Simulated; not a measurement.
## H on the (100) surface of germanium (p(2x2) alternately buckled dimers; a constructed slab, bottom: dihydride, held), one in a cell of 66 Å², started at the site 'bridge Ge-Ge (span 2.4 Å)'

Method: r2SCAN, at the PBE geometry and the start's symmetry (plane waves to 500 eV, PAW).

Slab: 41 atoms, 11.3 Å thick at the start with caps and adatoms under the adsorbate (thin: gaps and levels are the slab's own); k 3x3x1, smearing 0.01 eV, dipole-corrected; single point; on the structure that PBE left under its start's symmetry; spin-polarised, ending with about 1.0 μB a cell; orders that need a larger cell were not tried, no spin-orbit, no U, no dispersion correction. The program's check for a lower electronic state was not made. At the end it is bonded to Ge. In PBE it is, or lies within 0.03 eV of, the lowest of the starts that converged; the order may differ at this level.

- adsorption energy against ½ H2(g) at the same level: -0.43 eV
- change of the step from the bottom to the top vacuum level, against the clean slab: 0.043 eV
- height of the binding atom over the mean of the host atoms within 0.3 Å of the top one: 1.086 Å
- magnetic moment of the cell: 1.00 μB
- nearest host atoms of the binding atom: Ge at 1.56 Å, Ge at 3.35 Å, Ge at 3.35 Å
- caution: the clean host was not checked against rearrangement in a larger or rattled cell
- note: in the relaxation the adsorbate left its starting site by 1.6 Å
- cost: about 30 core-minutes (a rough figure)

A negative adsorption energy means that the adsorbate is more stable on the surface than in its reference.
